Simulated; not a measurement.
**A computed series for Cs: response to strain**

Consider Cs in the bcc (W type) structure (space group Im-3m, No. 229; a = 6.0072 Å; relaxed with 0.1 eV smearing).

Strains are applied to the cell and any free atomic positions relax.

Method: PBEsol/PAW, scalar-relativistic without spin-orbit coupling.

Notes on the quantities. energy relative to the base: free energy F.

```tsv
variant	volume per atom	energy relative to the base	pressure
base	108.39 Å³	0 meV/atom	0.0 GPa
isotropic strain −3.00 %	98.92 Å³	+6.1 meV/atom	0.2 GPa
isotropic strain −2.50 %	100.46 Å³	+4.2 meV/atom	0.2 GPa
isotropic strain −2.00 %	102.01 Å³	+2.7 meV/atom	0.1 GPa
isotropic strain −1.50 %	103.58 Å³	+1.5 meV/atom	0.1 GPa
isotropic strain −1.00 %	105.17 Å³	+0.7 meV/atom	0.1 GPa
isotropic strain −0.50 %	106.77 Å³	+0.2 meV/atom	0.0 GPa
isotropic strain +0.50 %	110.02 Å³	+0.1 meV/atom	0.0 GPa
isotropic strain +1.50 %	113.34 Å³	+1.3 meV/atom	-0.1 GPa
isotropic strain +2.50 %	116.72 Å³	+3.6 meV/atom	-0.1 GPa
```

No phonon test of stability was made. The final runs are not spin-polarised.
